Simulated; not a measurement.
**AlN, response to strain**

The reference is AlN in the wurtzite structure (space group P6_3mc, No. 186).

```
CELL_PARAMETERS angstrom
      3.08878     0.00000     0.00000
     -1.54439     2.67496     0.00000
      0.00000     0.00000     4.94326
ATOMIC_POSITIONS crystal
  Al 0.33333 0.66667 0.00000
  Al 0.66667 0.33333 0.50000
  N  0.33333 0.66667 0.38200
  N  0.66667 0.33333 0.88200
```

Cartesian axes are those of the cell as printed.

Strains are applied to the relaxed cell with the other cell strains held at zero, and any free atomic positions relax.

Calculations: plane-wave PAW DFT at the LDA level (unnamed code 420 eV), spin-orbit coupling left out.

Candidates:
(a) uniaxial strain ε_zz = +1.20 %
(b) uniaxial strain ε_zz = +3.00 %
(c) uniaxial strain ε_zz = +0.60 %
(d) uniaxial strain ε_zz = +1.80 %
(e) uniaxial strain ε_zz = +2.40 %

Notes on the quantities. energy relative to the base: free energy F.

Q: Roughly how far above the base, in meV/atom, does each strained cell lie? List them highest first.

A: (b) uniaxial strain ε_zz = +3.00 % (+11 meV/atom), (e) uniaxial strain ε_zz = +2.40 % (+6.8 meV/atom), (d) uniaxial strain ε_zz = +1.80 % (+3.8 meV/atom), (a) uniaxial strain ε_zz = +1.20 % (+1.7 meV/atom), (c) uniaxial strain ε_zz = +0.60 % (+0.5 meV/atom)…

Whether these cells are dynamically stable was not tested.
